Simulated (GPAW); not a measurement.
# Convergence test for CaF₂ (Fm-3m, 3 atoms in the cell)

```
CaF2
1.0
    0.00000     2.75802     2.75802
    2.75802     0.00000     2.75802
    2.75802     2.75802     0.00000
Ca F
1 2
Direct
  0.00000   0.00000   0.00000
  0.75000   0.75000   0.75000
  0.25000   0.25000   0.25000
```

Level of theory: PBE, GPAW PAW datasets PBE (gpaw-data 1.0.1) (plane waves; GPAW 25.7.0).

The starting cell comes from a database of computed structures (which also holds hypothetical and non-ambient phases and stackings), without a prior relaxation at this level.

Held fixed: mode = pw; xc = PBE; kpts = 8 8 8; mesh shift (steps) = 0 0 0; occupations.name = fermi-dirac; occupations.width = 0 eV; nbands = -6; convergence.forces = 0.001 eV/Å; convergence.bands = -4; symmetry.symmorphic = false; symmetry.tolerance = 0.0005; maxiter = 120.

ΔF is the free energy per atom less that of the last row (1800 eV).

```json
[
 {"ecut": "360 eV", "ΔF (meV/atom)": "1733.9", "pressure (GPa)": "-88.81", "gap on the mesh (eV)": "6.929", "plane waves": "660", "iterations": "20"},
 {"ecut": "450 eV", "ΔF (meV/atom)": "313.3", "pressure (GPa)": "-19.08", "gap on the mesh (eV)": "7.109", "plane waves": "941", "iterations": "23"},
 {"ecut": "540 eV", "ΔF (meV/atom)": "103.5", "pressure (GPa)": "-1.93", "gap on the mesh (eV)": "7.102", "plane waves": "1243", "iterations": "21"},
 {"ecut": "630 eV", "ΔF (meV/atom)": "89.7", "pressure (GPa)": "-0.03", "gap on the mesh (eV)": "7.109", "plane waves": "1540", "iterations": "21"},
 {"ecut": "720 eV", "ΔF (meV/atom)": "79.5", "pressure (GPa)": "-0.83", "gap on the mesh (eV)": "7.107", "plane waves": "1862", "iterations": "23"},
 {"ecut": "810 eV", "ΔF (meV/atom)": "59.0", "pressure (GPa)": "-1.37", "gap on the mesh (eV)": "7.110", "plane waves": "2211", "iterations": "23"},
 {"ecut": "900 eV", "ΔF (meV/atom)": "37.7", "pressure (GPa)": "–", "gap on the mesh (eV)": "7.111", "plane waves": "2637", "iterations": "26"},
 {"ecut": "1035 eV", "ΔF (meV/atom)": "15.6", "pressure (GPa)": "-0.77", "gap on the mesh (eV)": "7.113", "plane waves": "3218", "iterations": "21"},
 {"ecut": "1170 eV", "ΔF (meV/atom)": "5.1", "pressure (GPa)": "-0.27", "gap on the mesh (eV)": "7.114", "plane waves": "3839", "iterations": "26"},
 {"ecut": "1350 eV", "ΔF (meV/atom)": "0.81", "pressure (GPa)": "0.04", "gap on the mesh (eV)": "7.114", "plane waves": "4766", "iterations": "34"},
 {"ecut": "1575 eV", "ΔF (meV/atom)": "0.01", "pressure (GPa)": "0.13", "gap on the mesh (eV)": "7.114", "plane waves": "5982", "iterations": "26"},
 {"ecut": "1800 eV", "ΔF (meV/atom)": "0.00", "pressure (GPa)": "0.14", "gap on the mesh (eV)": "7.114", "plane waves": "7391", "iterations": "28"}
]
```

Gap on the mesh within 0.02 eV of the last row: from ecut = 450 eV on; the one before it is off by 0.18 eV. The value it settles on is 7.114 eV at this level of theory and with the other settings as held.

Pressure within 0.5 GPa of the last row: from ecut = 1170 eV on; the one before it is off by 0.91 GPa. The value it settles on is 0.1 GPa at this level of theory and with the other settings as held.

Gaps are taken between levels on the mesh.
